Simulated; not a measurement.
An input for (Ti,Sn)O2 alloy cell SnTi3O8 (built as monoclinic baddeleyite, but pre-relaxed with a learned potential into the nearly orthorhombic, α-PbO₂-like structure given here):

Input:
```yaml
crystal:
  lattice:
    - [10.021959128, -0.023674092, -0.915110906]
    - [-0.024405992, 9.319338249, -0.036607145]
    - [0.464537786, -0.022896191, 5.617118468]
  atoms:
    - { symbol: Ti, position: [0.122698224, 0.243287347, 0.676321237] }
    - { symbol: Ti, position: [0.130987947, 0.747296736, 0.67729359] }
    - { symbol: Ti, position: [0.628606168, 0.242484201, 0.660935323] }
    - { symbol: Ti, position: [0.616734295, 0.749700872, 0.680826314] }
    - { symbol: Ti, position: [0.372059721, 0.250971595, 0.333526456] }
    - { symbol: Ti, position: [0.376727362, 0.755294715, 0.325091972] }
    - { symbol: Ti, position: [0.880516663, 0.254103298, 0.325270868] }
    - { symbol: Sn, position: [0.875513774, 0.752562807, 0.339622701] }
    - { symbol: Ti, position: [0.367890478, 0.493091878, 0.814371288] }
    - { symbol: Sn, position: [0.374500893, 1.003540828, 0.838400675] }
    - { symbol: Sn, position: [0.877652722, 0.498785166, 0.83035285] }
    - { symbol: Ti, position: [0.873495289, 0.999163026, 0.830925931] }
    - { symbol: Ti, position: [0.122742368, -0.001997171, 0.18300145] }
    - { symbol: Ti, position: [0.135994895, 0.502804025, 0.179437241] }
    - { symbol: Ti, position: [0.631997031, 0.005412757, 0.176959242] }
    - { symbol: Sn, position: [0.619081103, 0.495906586, 0.168079395] }
    - { symbol: O, position: [0.042303543, 0.114475588, 0.87744746] }
    - { symbol: O, position: [0.04856367, 0.619736192, 0.884240045] }
    - { symbol: O, position: [0.550174052, 0.117681069, 0.87787078] }
    - { symbol: O, position: [0.533973743, 0.614560883, 0.878549996] }
    - { symbol: O, position: [0.446247876, 0.380628877, 0.115501077] }
    - { symbol: O, position: [0.462099912, 0.885829121, 0.121482916] }
    - { symbol: O, position: [0.963246185, 0.383571637, 0.119715633] }
    - { symbol: O, position: [0.963271497, 0.894057184, 0.112393409] }
    - { symbol: O, position: [0.460047566, 0.365549855, 0.615718461] }
    - { symbol: O, position: [0.460463023, 0.859546341, 0.612137544] }
    - { symbol: O, position: [0.965041458, 0.35631933, 0.605112672] }
    - { symbol: O, position: [0.961892944, 0.866087473, 0.626814097] }
    - { symbol: O, position: [0.041568135, 0.135268254, 0.378881112] }
    - { symbol: O, position: [0.047625038, 0.631382677, 0.384731046] }
    - { symbol: O, position: [0.539493245, 0.137078013, 0.376488815] }
    - { symbol: O, position: [0.533073592, 0.642547702, 0.389658598] }
    - { symbol: O, position: [0.206924586, 0.38851305, 0.873045144] }
    - { symbol: O, position: [0.204043259, 0.882508261, 0.885149209] }
    - { symbol: O, position: [0.704362849, 0.377756616, 0.879475098] }
    - { symbol: O, position: [0.709701186, 0.886811061, 0.878059713] }
    - { symbol: O, position: [0.286610168, 0.117023676, 0.122677354] }
    - { symbol: O, position: [0.292695273, 0.614410643, 0.12419478] }
    - { symbol: O, position: [0.793862278, 0.111909619, 0.126022159] }
    - { symbol: O, position: [0.78740563, 0.615401623, 0.102044275] }
    - { symbol: O, position: [0.286232222, 0.143383338, 0.608410233] }
    - { symbol: O, position: [0.290080394, 0.635119295, 0.623477276] }
    - { symbol: O, position: [0.792548008, 0.132795348, 0.627424004] }
    - { symbol: O, position: [0.778433886, 0.637072549, 0.605313723] }
    - { symbol: O, position: [0.211193815, 0.367096469, 0.375819596] }
    - { symbol: O, position: [0.210003034, 0.865848287, 0.381942124] }
    - { symbol: O, position: [0.717131593, 0.355496679, 0.389119211] }
    - { symbol: O, position: [0.702487612, 0.872125156, 0.380665727] }
basis:
  ecutwfc: 420
  ecutrho_ratio: 4
  xc_grid: 2
kpoints:
  mp_grid: { grid: [2, 2, 4] }
hamiltonian:
  xc: pbe
  dispersion: none
  pseudopotentials: { kind: paw }
scf:
  n_extra_bands: 26
  occupations: { method: fermi_dirac, width: 0.01 }
output:
  forces: true
  stress: true
  eigenstates:
    kpoints:
      - [0.0, 0.0, 0.0]
      - [0.0, 0.0, -0.5]
    e_range: [-4.0, 6.0]
    localisation: true
relax:
  f_tol: 0.03
  max_steps: 90
  cell: { stress_tol: 0.15 }
```

Calculation: PBE (plane waves to 420 eV, PAW). Spin–orbit coupling is left out; the runs are not spin-polarised. Its k-point mesh 2×2×4, Fermi–Dirac width 0.01 eV.

Question: What does the end of the output print (band table and long remarks left out, numbers rounded to eight decimals)?

Answer: 
```
SCF converged after 5 iterations
Free energy (F): -72299.118816 eV
Harris-Foulkes:  -72299.118816 eV  (|F-HF|=4.66e-10)
Internal energy: -72299.118816 eV  (E = F + TS)
E sigma→0 (E₀):  -72299.118816 eV
Fermi energy:    9.936233 eV
--- Per-component energies (eV) ---
  E_band       = -2629.591792
  E_kinetic    = 9621.258294
  E_local      = -23940.095839  (includes V_loc(G=0)·N_el)
  E_nonlocal   = 1450.101925
  E_hartree    = 9866.607470
  E_xc         = -5058.818038
  E_vxc        = -4861.902716  (∫ρ·V_xc dr)
  E_paw        = -34187.722395  (= ΣΔE_a)
  E_vpaw       = -4632.246870  (= ΣTr[D̂ρ^β])
  E_aug_tail   = 0.079665  (compensation charges beyond the density's cutoff)
  E_ewald      = -30050.529898
  E_smearing   = 0.000000  (= −TS)
  E_closure    = 0.000000  (closes the sum)
  Σ components = -72299.118816   (vs F -72299.118816, Δ=0.00e0)
--- Forces (eV/Å), atoms counted from 1 ---
  atom   1  Ti    -0.01195213    -0.00093444    -0.00197833
  atom   2  Ti    -0.00775726     0.00028929     0.00196885
  atom   3  Ti     0.00417150     0.01145146    -0.00117680
  atom   4  Ti    -0.00617074     0.00453245    -0.00410494
  atom   5  Ti     0.00222209    -0.00261022     0.00208844
  atom   6  Ti     0.00418746     0.00281929    -0.00136762
  atom   7  Ti    -0.00079229     0.00240162     0.00177432
  atom   8  Sn    -0.00368827     0.00409117    -0.00822706
  atom   9  Ti    -0.00309326     0.00545325    -0.00447791
  atom  10  Sn     0.01606040    -0.00337320     0.00059836
  atom  11  Sn     0.00693338    -0.00536270     0.00723362
  atom  12  Ti     0.00216361    -0.00357490    -0.00347624
  atom  13  Ti    -0.00483277     0.00227702     0.00102746
  atom  14  Ti     0.00303623     0.00374276     0.00029573
  atom  15  Ti    -0.00648245     0.00132323    -0.00281167
  atom  16  Sn     0.00741893    -0.00845943    -0.00167642
  atom  17  O     -0.00174395    -0.00103037    -0.00444098
  atom  18  O     -0.00029513    -0.00147565     0.00060921
  atom  19  O     -0.01186243    -0.00451467     0.00234560
  atom  20  O      0.00196241    -0.00116866    -0.00215780
  atom  21  O      0.00109314    -0.00571686    -0.00372484
  atom  22  O      0.00298510     0.00021368     0.00138406
  atom  23  O      0.00150711     0.00530939    -0.00024041
  atom  24  O      0.00469945    -0.00334619     0.00110431
  atom  25  O     -0.00588558     0.00091071     0.00534058
  atom  26  O      0.00527058     0.00335679     0.00215748
  atom  27  O      0.00935437    -0.00041194     0.00440343
  atom  28  O     -0.00321595     0.00352966     0.00495118
  atom  29  O      0.00331182    -0.00671605    -0.00234183
  atom  30  O     -0.00482597     0.00426740     0.00374826
  atom  31  O     -0.00563977     0.00238662     0.00027315
  atom  32  O     -0.00742970     0.00493373    -0.00214293
  atom  33  O      0.00510297     0.00050530    -0.00301559
  atom  34  O     -0.00418157     0.00367965     0.00290271
  atom  35  O     -0.00181565     0.00402923     0.00164096
  atom  36  O      0.00651980     0.00192388    -0.00030555
  atom  37  O      0.00451176    -0.00000001     0.00021183
  atom  38  O     -0.00657855    -0.00548430     0.00326651
  atom  39  O      0.00437765    -0.00763052    -0.00055978
  atom  40  O      0.00168648     0.00497590     0.00039013
  atom  41  O     -0.00421881     0.00248837    -0.00110992
  atom  42  O      0.00961154    -0.01306552     0.00044744
  atom  43  O     -0.00525447    -0.00186059     0.00424504
  atom  44  O      0.00096051     0.00210799     0.00117283
  atom  45  O     -0.00131672    -0.00095721     0.00190507
  atom  46  O     -0.00317829    -0.00199520    -0.00410584
  atom  47  O     -0.00030662     0.00228504    -0.00251428
  atom  48  O      0.00336617    -0.00558596    -0.00153727
  max |Σ_I F_I| component: 1.03e-5 eV/Å
--- Stress (GPa, compression-positive) ---
       -0.053553       0.015304       0.040148
        0.015304      -0.050821      -0.000890
        0.040148      -0.000890       0.005282
  P = ⅓ Tr σ = -0.0330 GPa (-0.330 kbar)
--- Relaxed structure (6 steps of the walk, 5 accepted, 1 SCFs on fresh bases) ---
  F+E_penalty+E_count = -72299.11881593 eV   max|allowed force component| = 1.606e-2 eV/Å   (the final SCF, on the basis selected at the relaxed cell)
  cell:  # Å, volume = 526.3321 Å³
    - [9.99273210, -0.01796526, -0.88772059]
    - [-0.01802851, 9.28170290, -0.02361132]
    - [0.47991751, -0.01455328, 5.63218825]
  atoms:
    - { symbol: Ti, position: [0.12291006, 0.24449105, 0.67917861] }
    - { symbol: Ti, position: [0.13202991, 0.74762561, 0.68135645] }
    - { symbol: Ti, position: [0.62957397, 0.24296972, 0.66269356] }
    - { symbol: Ti, position: [0.61685783, 0.75035421, 0.68372016] }
    - { symbol: Ti, position: [0.37141210, 0.24952940, 0.32914655] }
    - { symbol: Ti, position: [0.37799206, 0.75369177, 0.32277609] }
    - { symbol: Ti, position: [0.88124341, 0.25383318, 0.32404584] }
    - { symbol: Sn, position: [0.87545983, 0.75278723, 0.33836602] }
    - { symbol: Ti, position: [0.36962514, 0.49241682, 0.81076604] }
    - { symbol: Sn, position: [0.37471790, 1.00327968, 0.83603089] }
    - { symbol: Sn, position: [0.87672888, 0.49881840, 0.82764084] }
    - { symbol: Ti, position: [0.87459663, 0.99913353, 0.82847319] }
    - { symbol: Ti, position: [0.12263725, -0.00278354, 0.18775689] }
    - { symbol: Ti, position: [0.13529678, 0.50265731, 0.18193136] }
    - { symbol: Ti, position: [0.63236672, 0.00531269, 0.17841479] }
    - { symbol: Sn, position: [0.61960068, 0.49608335, 0.16990741] }
    - { symbol: O, position: [0.04093961, 0.11617546, 0.87918398] }
    - { symbol: O, position: [0.04753504, 0.61918933, 0.88408932] }
    - { symbol: O, position: [0.54858937, 0.11818765, 0.87749277] }
    - { symbol: O, position: [0.53370628, 0.61426266, 0.87867203] }
    - { symbol: O, position: [0.44756700, 0.38086405, 0.11415070] }
    - { symbol: O, position: [0.46217068, 0.88544127, 0.11963219] }
    - { symbol: O, position: [0.96312029, 0.38352899, 0.11878154] }
    - { symbol: O, position: [0.96415226, 0.89381417, 0.11141005] }
    - { symbol: O, position: [0.45999981, 0.36500260, 0.61465556] }
    - { symbol: O, position: [0.46067323, 0.85983306, 0.60897562] }
    - { symbol: O, position: [0.96495304, 0.35695722, 0.60329624] }
    - { symbol: O, position: [0.96214283, 0.86621816, 0.62619806] }
    - { symbol: O, position: [0.04149010, 0.13500682, 0.38146977] }
    - { symbol: O, position: [0.04713734, 0.63120311, 0.38535807] }
    - { symbol: O, position: [0.53902935, 0.13675173, 0.37617184] }
    - { symbol: O, position: [0.53308515, 0.64185198, 0.39166707] }
    - { symbol: O, position: [0.20848224, 0.38733933, 0.87587338] }
    - { symbol: O, position: [0.20425302, 0.88331742, 0.88691312] }
    - { symbol: O, position: [0.70457279, 0.37747926, 0.87968203] }
    - { symbol: O, position: [0.71008654, 0.88687803, 0.88012760] }
    - { symbol: O, position: [0.28654967, 0.11692728, 0.12191915] }
    - { symbol: O, position: [0.29107436, 0.61552469, 0.12400190] }
    - { symbol: O, position: [0.79264468, 0.11300722, 0.12420296] }
    - { symbol: O, position: [0.78728811, 0.61695405, 0.10080501] }
    - { symbol: O, position: [0.28577861, 0.14278493, 0.60739545] }
    - { symbol: O, position: [0.28874689, 0.63546411, 0.62301612] }
    - { symbol: O, position: [0.79155051, 0.13255085, 0.62554692] }
    - { symbol: O, position: [0.77860733, 0.63685921, 0.60385846] }
    - { symbol: O, position: [0.21173971, 0.36650402, 0.37651788] }
    - { symbol: O, position: [0.20990671, 0.86618679, 0.38439289] }
    - { symbol: O, position: [0.71698096, 0.35621732, 0.39035699] }
    - { symbol: O, position: [0.70239755, 0.87151739, 0.38198042] }
```

Cost: roughly 16 core-minutes.
